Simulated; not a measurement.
# A computed series for Pt: response to strain

The reference is Pt in the fcc (Cu type) structure (space group Fm-3m, No. 225; a = 3.972 Å; relaxed with 0.1 eV smearing). Axes: x, y, z lie along the cube axes.

Strains are applied to the cell and any free atomic positions relax; under biaxial strain the out-of-plane vector relaxes too.

All numbers come from PBE/PAW, without spin-orbit coupling.

Candidates:
(a) isotropic strain −3.60 %
(b) strain tensor (xx, yy, zz, yz, xz, xy) = (+0.77, +0.75, +1.38, −0.72, +1.71, +0.08) %
(c) biaxial strain +4.02 %, plane normal [110], relaxed out of plane
(d) biaxial strain +1.32 %, plane normal [111], relaxed out of plane

Notes on the quantities. energy relative to the base: free energy F.

Task: Order them by energy relative to the base, lowest first.

Result: (d) biaxial strain +1.32 %, plane normal [111], relaxed out of plane (+5.0 meV/atom), (b) strain tensor (xx, yy, zz, yz, xz, xy) = (+0.77, +0.75, +1.38, −0.72, +1.71, +0.08) % (+13 meV/atom), (c) biaxial strain +4.02 %, plane normal [110], relaxed out of plane (+51 meV/atom), (a) isotropic strain −3.60 % (+165 meV/atom)

A biaxial case was relaxed in a doubled cell and then solved in the primitive one. Whether these cells are dynamically stable was not tested. The final runs are not spin-polarised. Pt lies near a magnetic instability that expansion can trigger; it was not tested.
